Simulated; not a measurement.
Start of a relaxation of Pb-slab on HfS2 (a run towards one local minimum of the spacing) (HfS2 octahedral (1T); layers strained to one cell):

```xyz
7
Lattice="3.6177 0.0000 0.0000 -1.8089 3.1330 0.0000 0.0000 0.0000 32.3910" Properties=species:S:1:pos:R:3 pbc="T T T"
S      1.8089     1.0443     9.0000
Hf     0.0000     0.0000    10.4500
S      0.0000     2.0887    11.9000
Pb     0.0000     0.0000    14.8000
Pb     0.0000     2.0887    17.6637
Pb     1.8089     1.0443    20.5273
Pb     0.0000     0.0000    23.3910
```

Method: PBE (plane waves to 420 eV, PAW). Spin–orbit coupling is left out. Its k-point mesh 15×15×1, Fermi–Dirac width 0.05 eV. A dipole correction is on.

Without a dispersion term the force test is met over a range of spacings. Held fixed: the whole cell; x and y of atoms 6, 7 are held; free forces relaxed under 0.012 eV/Å.

What does it relax into, and how much energy is released?

The energy falls by 0.052 eV, and the end has space group P3m1, which the start had and the run cannot lower; the largest move of an atom within the cell is 0.239 Å (S1).

```xyz
7
Lattice="3.6177 0.0000 0.0000 -1.8089 3.1330 0.0000 0.0000 0.0000 32.3910" Properties=species:S:1:pos:R:3 pbc="T T T"
S      1.8089     1.0443     8.7610
Hf     0.0000     0.0000    10.2138
S      0.0000     2.0887    11.7036
Pb     0.0000     0.0000    15.0202
Pb     0.0000     2.0887    17.8021
Pb     1.8089     1.0443    20.7382
Pb     0.0000     0.0000    23.4930
```
